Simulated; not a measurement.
Start of a relaxation of (SiC)4/(AlN)14 zinc blende (110) superlattice on SiC (AlN held in this type, which need not be the stable form):

```yaml
crystal:
  lattice:
    - [3.09705, 0.00000, 0.00000]
    - [0.00000, 4.37979, 0.00000]
    - [0.00000, 0.00000, 28.04178]
  atoms:
    - { symbol: Si, position: [0.00000, 0.00000, 0.00000] }
    - { symbol: C, position: [0.50000, 0.25000, 0.00000] }
    - { symbol: Si, position: [0.50000, 0.50000, 0.05522] }
    - { symbol: C, position: [0.00000, 0.75000, 0.05522] }
    - { symbol: Si, position: [0.00000, 0.00000, 0.11044] }
    - { symbol: C, position: [0.50000, 0.25000, 0.11044] }
    - { symbol: Si, position: [0.50000, 0.50000, 0.16567] }
    - { symbol: C, position: [0.00000, 0.75000, 0.16567] }
    - { symbol: Al, position: [0.00000, 0.00000, 0.22110] }
    - { symbol: N, position: [0.50000, 0.25000, 0.22110] }
    - { symbol: Al, position: [0.50000, 0.50000, 0.27675] }
    - { symbol: N, position: [0.00000, 0.75000, 0.27675] }
    - { symbol: Al, position: [0.00000, 0.00000, 0.33240] }
    - { symbol: N, position: [0.50000, 0.25000, 0.33240] }
    - { symbol: Al, position: [0.50000, 0.50000, 0.38806] }
    - { symbol: N, position: [0.00000, 0.75000, 0.38806] }
    - { symbol: Al, position: [0.00000, 0.00000, 0.44371] }
    - { symbol: N, position: [0.50000, 0.25000, 0.44371] }
    - { symbol: Al, position: [0.50000, 0.50000, 0.49936] }
    - { symbol: N, position: [0.00000, 0.75000, 0.49936] }
    - { symbol: Al, position: [0.00000, 0.00000, 0.55501] }
    - { symbol: N, position: [0.50000, 0.25000, 0.55501] }
    - { symbol: Al, position: [0.50000, 0.50000, 0.61066] }
    - { symbol: N, position: [0.00000, 0.75000, 0.61066] }
    - { symbol: Al, position: [0.00000, 0.00000, 0.66631] }
    - { symbol: N, position: [0.50000, 0.25000, 0.66631] }
    - { symbol: Al, position: [0.50000, 0.50000, 0.72196] }
    - { symbol: N, position: [0.00000, 0.75000, 0.72196] }
    - { symbol: Al, position: [0.00000, 0.00000, 0.77761] }
    - { symbol: N, position: [0.50000, 0.25000, 0.77761] }
    - { symbol: Al, position: [0.50000, 0.50000, 0.83326] }
    - { symbol: N, position: [0.00000, 0.75000, 0.83326] }
    - { symbol: Al, position: [0.00000, 0.00000, 0.88891] }
    - { symbol: N, position: [0.50000, 0.25000, 0.88891] }
    - { symbol: Al, position: [0.50000, 0.50000, 0.94456] }
    - { symbol: N, position: [0.00000, 0.75000, 0.94456] }
```

Calculation: PBE (plane waves to 420 eV, PAW). Spin–orbit coupling is left out. Its k-point mesh 8×6×1, Fermi–Dirac width 0.01 eV.

Held fixed: cell quantities a, b, angles; free forces relaxed under 0.02 eV/Å.

Question: What does it relax into, and how much energy is released?

Answer: The energy falls by 0.301 eV, and the end has space group Pmn2_1, which the start had and the run cannot lower.

```yaml
crystal:
  lattice:
    - [3.09705, 0.00000, 0.00000]
    - [0.00000, 4.37979, 0.00000]
    - [0.00000, 0.00000, 28.03530]
  atoms:
    - { symbol: Si, position: [0.00000, 0.98089, 0.00045] }
    - { symbol: C, position: [0.50000, 0.21991, 0.00104] }
    - { symbol: Si, position: [0.50000, 0.47089, 0.05551] }
    - { symbol: C, position: [0.00000, 0.72090, 0.05442] }
    - { symbol: Si, position: [0.00000, 0.97089, 0.11015] }
    - { symbol: C, position: [0.50000, 0.22090, 0.11124] }
    - { symbol: Si, position: [0.50000, 0.48089, 0.16522] }
    - { symbol: C, position: [0.00000, 0.71991, 0.16463] }
    - { symbol: Al, position: [0.00000, 0.99732, 0.22039] }
    - { symbol: N, position: [0.50000, 0.25773, 0.22021] }
    - { symbol: Al, position: [0.50000, 0.50852, 0.27647] }
    - { symbol: N, position: [0.00000, 0.75875, 0.27716] }
    - { symbol: Al, position: [0.00000, 0.00799, 0.33244] }
    - { symbol: N, position: [0.50000, 0.25896, 0.33209] }
    - { symbol: Al, position: [0.50000, 0.50804, 0.38790] }
    - { symbol: N, position: [0.00000, 0.75905, 0.38807] }
    - { symbol: Al, position: [0.00000, 0.00795, 0.44369] }
    - { symbol: N, position: [0.50000, 0.25907, 0.44360] }
    - { symbol: Al, position: [0.50000, 0.50797, 0.49930] }
    - { symbol: N, position: [0.00000, 0.75905, 0.49935] }
    - { symbol: Al, position: [0.00000, 0.00797, 0.55501] }
    - { symbol: N, position: [0.50000, 0.25906, 0.55498] }
    - { symbol: Al, position: [0.50000, 0.50797, 0.61065] }
    - { symbol: N, position: [0.00000, 0.75906, 0.61069] }
    - { symbol: Al, position: [0.00000, 0.00797, 0.66637] }
    - { symbol: N, position: [0.50000, 0.25905, 0.66632] }
    - { symbol: Al, position: [0.50000, 0.50795, 0.72198] }
    - { symbol: N, position: [0.00000, 0.75907, 0.72207] }
    - { symbol: Al, position: [0.00000, 0.00804, 0.77777] }
    - { symbol: N, position: [0.50000, 0.25905, 0.77759] }
    - { symbol: Al, position: [0.50000, 0.50799, 0.83322] }
    - { symbol: N, position: [0.00000, 0.75896, 0.83358] }
    - { symbol: Al, position: [0.00000, 0.00852, 0.88920] }
    - { symbol: N, position: [0.50000, 0.25875, 0.88851] }
    - { symbol: Al, position: [0.50000, 0.49732, 0.94528] }
    - { symbol: N, position: [0.00000, 0.75773, 0.94546] }
```
